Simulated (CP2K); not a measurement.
# Short convergence ladders for the (110) slab of SiS2 (cut from a parent of space group no. 72; 6 atoms in the cell)

```xyz
6
Lattice="6.2987 0.0000 0.0000 -10.1778 4.9625 0.0000 0.0000 0.0000 17.1269" Properties=species:S:1:pos:R:3 pbc="T T T"
S     -4.0335     1.9667    10.1269
S     -3.3330     1.6251     7.0000
S     -7.3753     3.5960     8.9890
S    -10.1690     4.9582     8.1380
Si    -3.0783     3.0365     8.5635
Si     2.0105     0.5553     8.5635
```

Base method: PBE, GPW, DZVP-MOLOPT-SR-GTH basis, GTH-PBE potentials (GTH_POTENTIALS) run with CP2K.

Base settings: CUTOFF = 400 Ry; REL_CUTOFF = 50 Ry; SMEAR/METHOD = FERMI_DIRAC; ELECTRONIC_TEMPERATURE = 116.05 K; KPOINTS/SCHEME = MONKHORST-PACK 4 4 1; GAMMA_CENTERED = T; XC_FUNCTIONAL = PBE; S/BASIS_SET = DZVP-MOLOPT-SR-GTH-q6; S/POTENTIAL = GTH-PBE-q6; Si/BASIS_SET = DZVP-MOLOPT-SR-GTH-q4.

Core times come from one kind of shared machine, to one figure; runs under 30 s give none.

**The k-point mesh**

Moved along: GAMMA_CENTERED.

Only quantities that move along the ladder and can be compared are tabulated.

| KPOINTS/SCHEME | free energy less the last step's (meV/atom) | largest difference of a force vector from the last step's (eV/Å) | gap on the mesh (eV) |
|---|---|---|---|
| MONKHORST-PACK 2 2 1 | 9.74 | 0.071 | 3.448 |
| MONKHORST-PACK 3 3 1 | -0.43 | 0.004 | 3.274 |
| MONKHORST-PACK 4 4 1 | 0.04 | 0.001 | 3.355 |
| MONKHORST-PACK 5 5 1 | 0.00 | 0.000 | 3.328 |
| MONKHORST-PACK 6 6 1 | 0.00 | 0.000 | 3.251 |
| MONKHORST-PACK 7 7 1 | 0.00 | 0.000 | 3.283 |
| MONKHORST-PACK 9 9 1 | 0.00 | 0.000 | 3.254 |
| MONKHORST-PACK 10 10 1 | 0.00 | 0.000 | 3.262 |
| MONKHORST-PACK 14 14 1 | 0.00 | 0.000 | 3.257 |
| MONKHORST-PACK 19 19 1 | 0.00 | 0.000 | 3.253 |
| MONKHORST-PACK 22 22 1 | 0.00 | 0.000 | 3.252 |

Coarsest KPOINTS/SCHEME that holds the free energy within 0.5 meV/atom of the last step, with all finer ones: MONKHORST-PACK 3 3 1; the step before is off by 9.7 meV/atom.

Coarsest KPOINTS/SCHEME that holds the forces within 0.005 eV/Å of the last step, with all finer ones: MONKHORST-PACK 3 3 1; the step before is off by 0.071 eV/Å.

The gap on the mesh jumps up and down from mesh to mesh; it is no smooth measure of convergence.

**The depth of the slab**

The mesh stays at the base's, so the ladder's end is converged at best in this setting alone.

Only quantities that move along the ladder and can be compared are tabulated; forces are left out, as grid noise moves with the cell.

| atoms | gap on the mesh (eV) | core time / last (rough) |
|---|---|---|
| 6 | 3.355 | 0.5 |
| 12 | 3.138 | 0.8 |
| 18 | 3.044 | 1 |

Smallest size that holds the gap on the mesh within 0.05 eV: not settled: the last two steps still differ by 0.094 eV, over half the tolerance, so the ladder does not show it.

**The vacuum**

The mesh stays at the base's, so the ladder's end is converged at best in this setting alone.

Only quantities that move along the ladder and can be compared are tabulated; forces are left out, as grid noise moves with the cell.

| vacuum between outermost atoms (Å) | free energy less the last step's (meV/atom) | gap on the mesh (eV) | core time / last (rough) |
|---|---|---|---|
| 3.0 | 140.53 | 3.145 | 0.2 |
| 4.0 | 31.37 | 3.319 | 0.5 |
| 5.0 | 6.78 | 3.350 | 0.3 |
| 6.0 | 1.02 | 3.354 | 0.4 |
| 7.0 | 0.08 | 3.355 | 0.5 |
| 8.0 | 0.00 | 3.355 | 0.6 |
| 10.0 | 0.00 | 3.355 | 0.5 |
| 12.0 | 0.00 | 3.355 | 0.6 |
| 14.0 | 0.00 | 3.355 | 0.8 |
| 20.0 | 0.00 | 3.355 | 1 |

Smallest vacuum between outermost atoms (Å) that holds the free energy within 5 meV/atom of the last step, with all finer ones: 6.0, at about 0.4 of the last step's time; the step before is off by 6.8 meV/atom.

Smallest vacuum between outermost atoms (Å) that holds the gap on the mesh within 0.05 eV of the last step, with all finer ones: 4.0; the step before is off by 0.21 eV.

On the base run: the starting cell comes from a database of computed structures (which also holds hypothetical and non-ambient phases and stackings), without a prior relaxation at this level. The slab is cut from that crystal, and its faces are unrelaxed. Its lattice was rescaled by up to half a per cent. Spin polarisation is off, though cut faces can carry moments; a gap of a slab can lie between surface states. Values carry the incompleteness of an atom-centred basis. Another mesh or the band path of this cell gives a smaller gap, so this value is not converged in the mesh.

Left out of this page: 4 runs of the series stopped by limits of time or memory; 1 run of the series outside the window shown, repeating another row's setting, or not comparable.
